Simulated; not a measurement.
The reference is ZrN in the rock salt structure (space group Fm-3m, No. 225).

```xyz
2
Lattice="0.0000 2.2931 2.2931 2.2931 0.0000 2.2931 2.2931 2.2931 0.0000" Properties=species:S:1:pos:R:3 pbc="T T T"
N      0.0000     0.0000     0.0000
Zr     2.2931     2.2931     2.2931
```

All numbers come from r2SCAN/PAW, no SOC.

Base values:

* **Lattice parameter a**: 4.586 Å

Now apply this change: hydrostatic tension (pressure −1 GPa).

Task: Predict the new lattice parameter a.

Result: The lattice parameter a goes up by 0.006 Å (4.586 Å → 4.592 Å).

Load acts through the strain it causes; cell and atoms are relaxed under it. No phonon test of stability was made. All final runs are without spin polarisation. An odd electron count without spin: ZrN.
